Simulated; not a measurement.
Response to strain in Mo

The reference is Mo in the bcc (W type) structure (space group Im-3m, No. 229; a = 3.1611 Å; relaxed with 0.1 eV smearing). Axes: x, y, z lie along the cube axes.

Strains are applied to the cell and any free atomic positions relax.

Calculations: PBE, spin-orbit coupling left out.

Notes on the quantities. pressure: mean of the normal stresses, compression positive; energy relative to the base: free energy F.

| variant | shortest interatomic distance | pressure | energy relative to the base |
|---|---|---|---|
| base | 2.738 Å | 0.0 GPa | 0 meV/atom |
| tensor shear ε_xy = +2.00 % | 2.701 Å | 0.3 GPa | +7.8 meV/atom |
| tensor shear ε_xy = +1.71 % | 2.707 Å | 0.2 GPa | ? |
| tensor shear ε_xy = +0.57 % | 2.727 Å | 0.0 GPa | ? |
| tensor shear ε_xy = +0.86 % | 2.722 Å | 0.1 GPa | +1.4 meV/atom |
| tensor shear ε_xy = +1.14 % | 2.717 Å | 0.1 GPa | +2.5 meV/atom |
| tensor shear ε_xy = +0.29 % | 2.732 Å | 0.0 GPa | +0.2 meV/atom |
| tensor shear ε_xy = +1.43 % | 2.712 Å | 0.2 GPa | +4.0 meV/atom |

Question: Complete the table.

Answer: 
- tensor shear ε_xy = +1.71 %, energy relative to the base: +5.7 meV/atom
- tensor shear ε_xy = +0.57 %, energy relative to the base: +0.6 meV/atom

Stability against distortions was not tested. All final runs are without spin polarisation.
